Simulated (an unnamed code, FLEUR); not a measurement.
An unnamed-code input for a self-consistent single point of LiPd₇ (Fm-3m, 8 atoms in the cell) (DFT, PBEsol, plane waves, PAW files made with PBE):

Unnamed-code input:
```yaml
crystal:
  lattice:
    - [0.00000000, 3.88572000, 3.88572000]
    - [3.88572000, 0.00000000, 3.88572000]
    - [3.88572000, 3.88572000, 0.00000000]
  atoms:
    - { symbol: Li, position_ang: [0.00000000, 0.00000000, 0.00000000] }
    - { symbol: Pd, position_ang: [3.88572000, 3.88572000, 3.88572000], spin: 1.0 }
    - { symbol: Pd, position_ang: [1.94286000, 1.94286000, 0.00000000], spin: 1.0 }
    - { symbol: Pd, position_ang: [1.94286000, 1.94286000, 3.88572000], spin: 1.0 }
    - { symbol: Pd, position_ang: [0.00000000, 1.94286000, 1.94286000], spin: 1.0 }
    - { symbol: Pd, position_ang: [3.88572000, 1.94286000, 1.94286000], spin: 1.0 }
    - { symbol: Pd, position_ang: [1.94286000, 0.00000000, 1.94286000], spin: 1.0 }
    - { symbol: Pd, position_ang: [1.94286000, 3.88572000, 1.94286000], spin: 1.0 }
basis:
  ecutwfc: 420.0
kpoints:
  mp_grid:
    grid: [5, 5, 5]
hamiltonian:
  xc: pbesol
  pseudopotentials:
    paw: { folder: ./paw }
    kind: paw
magnetization:
  spin_polarized: true
scf:
  occupations:
    method: fermi_dirac
    width: 0.136
output:
  forces: true
  eigenvalues: true
  stress: true
```

Translate this input to FLEUR.

One input that does it (others would too):

Input of the input generator:

```
LiPd7 crystal
&input film=f /
-0.0000000000 3.8857200000 3.8857200000
3.8857200000 -0.0000000000 3.8857200000
3.8857200000 3.8857200000 -0.0000000000
1.8897261246
1.0 1.0 1.0

8
3 0.0000000000 0.0000000000 0.0000000000 : 0.00
46 0.5000000000 0.5000000000 0.5000000000 : 1.00
46 0.0000000000 0.0000000000 0.5000000000 : 1.00
46 0.5000000000 0.5000000000 0.0000000000 : 1.00
46 0.5000000000 0.0000000000 0.0000000000 : 1.00
46 0.0000000000 0.5000000000 0.5000000000 : 1.00
46 0.0000000000 0.5000000000 0.0000000000 : 1.00
46 0.5000000000 0.0000000000 0.5000000000 : 1.00

&comp jspins=2 /
&exco xctyp='PBEs' /
&kpt div1=5 div2=5 div3=5 /
&end /
```

```xml
<?xml version="1.0" encoding="UTF-8" standalone="no"?>
<fleurInput fleurInputVersion="0.39">
   <comment>
      LiPd7 crystal                                                                                       
   </comment>
   <calculationSetup>
      <cutoffs Kmax="4.7" Gmax="18.8" GmaxXC="18.8" numbands="0"/>
      <scfLoop itmax="60" minDistance="0.00001" maxIterBroyd="15" imix="Anderson" alpha="0.05" precondParam="0.0" spinf="2.0"/>
      <coreElectrons ctail="T" frcor="F" kcrel="0" coretail_lmax="0"/>
      <xcFunctional name="PBEs" relativisticCorrections="F"/>
      <magnetism jspins="2"/>
      <soc l_soc="F" theta="0.0" phi="0.0" spav="F"/>
      <expertModes spex="0" secvar="F"/>
      <geometryOptimization l_f="T" forcealpha="1.0" forcemix="BFGS" epsdisp="0.00001" epsforce="0.00001"/>
      <ldaU l_linMix="F" mixParam="0.05" spinf="1.0"/>
   </calculationSetup>
   <cell>
      <bzIntegration valenceElectrons="113.0" mode="hist" fermiSmearingEnergy="0.00499791">
         <kPointListSelection listName="default-1"/>
         <!-- k-points included here -->
         <xi:include xmlns:xi="http://www.w3.org/2001/XInclude" href="kpts.xml"> </xi:include>
      </bzIntegration>
      <!-- symmetry operations included here -->
      <xi:include xmlns:xi="http://www.w3.org/2001/XInclude" href="sym.xml"> </xi:include>
      <bulkLattice scale="1.0">
         <bravaisMatrix>
            <row-1>    0.0000000000000000     7.3429465968807115     7.3429465968807115</row-1>
            <row-2>    7.3429465968807115     0.0000000000000000     7.3429465968807115</row-2>
            <row-3>    7.3429465968807115     7.3429465968807115     0.0000000000000000</row-3>
         </bravaisMatrix>
      </bulkLattice>
   </cell>
   <atomSpecies>
      <species name="Lithium (Li)" element="Li" atomicNumber="3">
         <mtSphere radius="1.72" gridPoints="605" logIncrement="0.016"/>
         <atomicCutoffs lmax="8" lnonsphr="6"/>
         <electronConfig flipSpins="F">
            <coreConfig>(1s1/2)</coreConfig>
            <valenceConfig>(2s1/2)</valenceConfig>
            <stateOccupation state="(2s1/2)" spinUp="0.5" spinDown="0.5"/>
         </electronConfig>
         <energyParameters s="2" p="2" d="3" f="4"/>
      </species>
      <species name="Palladium 1.000" element="Pd" atomicNumber="46">
         <mtSphere radius="2.37" gridPoints="837" logIncrement="0.015"/>
         <atomicCutoffs lmax="10" lnonsphr="8"/>
         <electronConfig flipSpins="F">
            <coreConfig>(1s1/2) (2s1/2) (2p1/2) (2p3/2) (3s1/2) (3p1/2) (3p3/2) (4s1/2) (3d3/2) (3d5/2)</coreConfig>
            <valenceConfig>(4p1/2) (4p3/2) (5s1/2) (4d3/2) (4d5/2)</valenceConfig>
            <stateOccupation state="(5s1/2)" spinUp="0.5" spinDown="0.5"/>
            <stateOccupation state="(4d3/2)" spinUp="2.0" spinDown="1.6"/>
            <stateOccupation state="(4d5/2)" spinUp="3.0" spinDown="2.4"/>
         </electronConfig>
         <energyParameters s="5" p="5" d="4" f="4"/>
         <lo type="SCLO" l="1" n="4" eDeriv="0"/>
      </species>
   </atomSpecies>
   <atomGroups>
      <atomGroup species="Lithium (Li)">
         <relPos label="                   1">.0000000000 .0000000000 .0000000000</relPos>
         <force calculate="T" relaxXYZ="TTT"/>
      </atomGroup>
      <atomGroup species="Palladium 1.000">
         <relPos label="                   2">1.000/2.000 1.000/2.000 1.000/2.000</relPos>
         <force calculate="T" relaxXYZ="TTT"/>
      </atomGroup>
      <atomGroup species="Palladium 1.000">
         <relPos label="                   3">.0000000000 .0000000000 1.000/2.000</relPos>
         <relPos label="                   4">1.000/2.000 1.000/2.000 .0000000000</relPos>
         <relPos label="                   5">1.000/2.000 .0000000000 .0000000000</relPos>
         <relPos label="                   6">.0000000000 1.000/2.000 1.000/2.000</relPos>
         <relPos label="                   7">.0000000000 1.000/2.000 .0000000000</relPos>
         <relPos label="                   8">1.000/2.000 .0000000000 1.000/2.000</relPos>
         <force calculate="T" relaxXYZ="TTT"/>
      </atomGroup>
   </atomGroups>
   <output dos="F" band="F" slice="F">
      <checks vchk="F" cdinf="F"/>
      <bandDOS minEnergy="-.5*Htr" maxEnergy="0.5*Htr" sigma="0.015" storeEVData="T"/>
      <vacuumDOS vacdos="F" integ="F" star="F" nstars="0" locx1="0.0" locy1="0.0" locx2="0.0" locy2="0.0" nstm="0" tworkf="0.0"/>
      <unfoldingBand unfoldBand="F" supercellX="1" supercellY="1" supercellZ="1"/>
      <plotting iplot="0" polar="F">
         <plot TwoD="T" vec1="  1.0  0.0  0.0" vec2="  0.0  1.0  0.0" vec3="  0.0  0.0  1.0" zero="  0.0  0.0  0.0" file="plot"/>
      </plotting>
      <chargeDensitySlicing numkpt="0" minEigenval="0.0" maxEigenval="0.0" nnne="0" pallst="F"/>
      <specialOutput eonly="F"/>
      <magneticCircularDichroism mcd="F" energyLo="-10.0" energyUp="0.0"/>
   </output>
  <!-- We include the file relax.xml here to enable relaxations (see documentation) -->
  <xi:include xmlns:xi="http://www.w3.org/2001/XInclude" href="relax.xml"> <xi:fallback/> </xi:include>
</fleurInput>
```

Basis, cutoffs, solver keys and any potentials are the target program's own. This input uses DFT, PBEsol, all-electron FLAPW (FLEUR), scalar-relativistic valence. Both were run: size of the net moment 0.00 μB/atom in the unnamed code and 0.00 in FLEUR.

On the unnamed code: the starting cell comes from a database of computed structures (which also holds hypothetical and non-ambient phases and stackings), without a prior relaxation at this level. The starting moments vanished: the run ended non-magnetic. The program warned that a starting moment was not kept. With a pressure of about -5 GPa the cell is away from its equilibrium volume at this level.

On FLEUR: the starting cell comes from a database of computed structures (which also holds hypothetical and non-ambient phases and stackings), without a prior relaxation at this level. The starting moments vanished: the run ended non-magnetic. Values depend on the basis (sphere radii, cutoffs, local orbitals), which need not be converged.
